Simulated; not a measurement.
The starting structures come from a database of crystals and need not be the phases stable at ambient conditions.

**Evanescent states of BaNb$_{2}$V$_{2}$O$_{11}$ (R-3m, not sure to be the ambient phase, 16 atoms a cell, 16.7 Å³ an atom, -8 GPa at this level) along the normal of (101)**

Computed with r2SCAN (plane waves, PAW).

No gap correction and no spin-orbit coupling.

Energies count from the valence-band top; κ is the least over a 6×4 mesh across the current.

```json
[
 {"E (eV)": "0.07", "κ (1/Å)": "0.150", "where": "Γ"},
 {"E (eV)": "0.20", "κ (1/Å)": "0.247", "where": "Γ"},
 {"E (eV)": "0.33", "κ (1/Å)": "0.302", "where": "Γ"},
 {"E (eV)": "0.46", "κ (1/Å)": "0.309", "where": "Γ"},
 {"E (eV)": "0.58", "κ (1/Å)": "?", "where": "Γ"},
 {"E (eV)": "0.71", "κ (1/Å)": "?", "where": "Γ"},
 {"E (eV)": "0.84", "κ (1/Å)": "?", "where": "Γ"},
 {"E (eV)": "0.97", "κ (1/Å)": "?", "where": "Γ"},
 {"E (eV)": "1.10", "κ (1/Å)": "?", "where": "Γ"},
 {"E (eV)": "1.24", "κ (1/Å)": "0.309", "where": "Γ"},
 {"E (eV)": "1.36", "κ (1/Å)": "0.302", "where": "Γ"},
 {"E (eV)": "1.50", "κ (1/Å)": "?", "where": "Γ"},
 {"E (eV)": "1.62", "κ (1/Å)": "?", "where": "Γ"},
 {"E (eV)": "1.75", "κ (1/Å)": "?", "where": "Γ"},
 {"E (eV)": "1.89", "κ (1/Å)": "?", "where": "Γ"},
 {"E (eV)": "2.02", "κ (1/Å)": "0.222", "where": "Γ"},
 {"E (eV)": "2.15", "κ (1/Å)": "0.193", "where": "Γ"},
 {"E (eV)": "2.27", "κ (1/Å)": "0.153", "where": "Γ"},
 {"E (eV)": "2.40", "κ (1/Å)": "0.089", "where": "Γ"}
]
```

**Question.** Some entries are withheld; supply them.

**Answer.** 
- 0.58, κ (1/Å): 0.315
- 0.71, κ (1/Å): 0.318
- 0.84, κ (1/Å): 0.318
- 0.97, κ (1/Å): 0.317
- 1.10, κ (1/Å): 0.314
- 1.50, κ (1/Å): 0.292
- 1.62, κ (1/Å): 0.280
- 1.75, κ (1/Å): 0.265
- 1.89, κ (1/Å): 0.246
